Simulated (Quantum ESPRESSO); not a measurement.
## Variants of one calculation on LaGe (Cmcm, 8 atoms in the cell)

```cif
data_Ge8La8
_chemical_formula_sum 'Ge8 La8'
_space_group_name_H-M_alt 'Cmcm'
_space_group_IT_number 63
_space_group_name_Hall '-C 2c 2'
_cell_length_a 4.55900
_cell_length_b 13.76600
_cell_length_c 6.74500
_cell_angle_alpha 90.000
_cell_angle_beta 90.000
_cell_angle_gamma 90.000
loop_
_space_group_symop_operation_xyz
  'x, y, z'
  '-x, -y, -z'
  '-x, -y, z+1/2'
  'x, y, -z+1/2'
  'x, -y, -z'
  '-x, y, z'
  '-x, y, -z+1/2'
  'x, -y, z+1/2'
  'x+1/2, y+1/2, z'
  '-x+1/2, -y+1/2, -z'
  '-x+1/2, -y+1/2, z+1/2'
  'x+1/2, y+1/2, -z+1/2'
  'x+1/2, -y+1/2, -z'
  '-x+1/2, y+1/2, z'
  '-x+1/2, y+1/2, -z+1/2'
  'x+1/2, -y+1/2, z+1/2'
loop_
_atom_site_label
_atom_site_type_symbol
_atom_site_symmetry_multiplicity
_atom_site_Wyckoff_symbol
_atom_site_fract_x
_atom_site_fract_y
_atom_site_fract_z
_atom_site_occupancy
Ge1 Ge 8 f 0.00000 0.59794 0.05572 1
La1 La 4 c 0.00000 0.04827 0.75000 1
La2 La 4 c 0.00000 0.22565 0.25000 1
```
(The calculation used a cell of 8 atoms; values per cell refer to that cell.)

Base run A: Quantum ESPRESSO 7.5 with PBEsol, GBRV 1.5 ultrasoft (PBESOL) pseudopotentials, self-consistent single point.

Its settings: ecutwfc = 50 Ry; ecutrho = 250 Ry; occupations = smearing; smearing = fermi-dirac; degauss = 0.0073499 Ry; potentials = {Ge: ge_pbesol_v1.4.uspp.F.UPF, La: la_pbesol_v1.uspp.F.UPF}; K_POINTS = automatic 3 3 2 0 0 0; conv_thr = 1e-11 Ry.

The starting cell comes from a database of published, mostly measured structures (it also holds non-ambient and calculated ones), without a prior relaxation at this level. Without a gap this mesh is coarse (it stands for a supercell whose shortest vector is 13 Å).

ΔF is the free energy per atom less that of run A. A dash stands where there is no value to compare (another energy zero or no entropy term, no result, no spin, no clean gap, or a mesh too coarse for one). Absolute energies have different zeros for different potentials, functionals, Hubbard and dispersion terms and are not compared across them. Run E's ΔF and pressure carry a large basis-set error (Pulay stress) from its low cutoff and do not show the effect of compression alone.

Run A gave: pressure (GPa) -1.72; largest force (eV/Å) 0.139.

Runs:
- B: degauss: 0.0073499 Ry → 0.036749 Ry
- C: conv_thr: 1e-11 Ry → 7.3e-07 Ry
- D: pseudopotentials: {Ge: ge_pbesol_v1.4.uspp.F.UPF, La: la_pbesol_v1.uspp.F.UPF} → {Ge: ge_lda_v1.4.uspp.F.UPF, La: la_lda_v1.uspp.F.UPF} [LDA (PZ)]
- E: lattice scaled by 0.97; ecutwfc: 50 Ry → 30 Ry; ecutrho: 250 Ry → 150 Ry
- F: degauss: 0.0073499 Ry → 0.02205 Ry
- G: vdw_corr: default → grimme-d3; dftd3_version: default → 4; dftd3_threebody: default → false [PBEsol-D3(BJ)]
- H: nbnd: default → 52
- I: mixing_beta: default → 0.5
- J: mixing_ndim: default → 4
- K: occupations: smearing → tetrahedra_opt; smearing: fermi-dirac → default; degauss: 0.0073499 Ry → default
- L: mixing_beta: default → 0.2; mixing_mode: default → plain

What does run C change against A?

The free energy is nearly the same (within 1 meV/atom), the pressure hardly changes (-1.72 to -1.68 GPa) and the largest force goes from 0.139 to 0.147 eV/Å.

What does run K change against A?

The free energy rises by 27.9 meV/atom, the pressure stays near -1.74 GPa while the xx stress (positive for compression) goes from -1.41 to -1.10 GPa and the largest force goes from 0.139 to 0.149 eV/Å. Removing the smearing entropy explains only part of the rise in free energy. The tetrahedron method and smearing also have different k-point errors on this coarse mesh, so the size of these changes is not converged.

```json
[
 {"run": "A", "ΔF (meV/atom)": "0.00", "pressure (GPa)": "-1.72", "largest force (eV/Å)": "0.139"},
 {"run": "B", "ΔF (meV/atom)": "-262.8", "pressure (GPa)": "-0.17", "largest force (eV/Å)": "0.093"},
 {"run": "C", "ΔF (meV/atom)": "0.00", "pressure (GPa)": "-1.68", "largest force (eV/Å)": "0.147"},
 {"run": "D", "ΔF (meV/atom)": "–", "pressure (GPa)": "-3.49", "largest force (eV/Å)": "0.127"},
 {"run": "E", "ΔF (meV/atom)": "136.0", "pressure (GPa)": "-1.29", "largest force (eV/Å)": "0.326"},
 {"run": "F", "ΔF (meV/atom)": "-81.5", "pressure (GPa)": "-1.15", "largest force (eV/Å)": "0.058"},
 {"run": "G", "ΔF (meV/atom)": "–", "pressure (GPa)": "-4.47", "largest force (eV/Å)": "0.145"},
 {"run": "H", "ΔF (meV/atom)": "0.00", "pressure (GPa)": "-1.72", "largest force (eV/Å)": "0.140"},
 {"run": "I", "ΔF (meV/atom)": "0.00", "pressure (GPa)": "-1.72", "largest force (eV/Å)": "0.139"},
 {"run": "J", "ΔF (meV/atom)": "0.00", "pressure (GPa)": "-1.72", "largest force (eV/Å)": "0.140"},
 {"run": "K", "ΔF (meV/atom)": "27.9", "pressure (GPa)": "-1.74", "largest force (eV/Å)": "0.149"},
 {"run": "L", "ΔF (meV/atom)": "0.00", "pressure (GPa)": "-1.72", "largest force (eV/Å)": "0.139"}
]
```
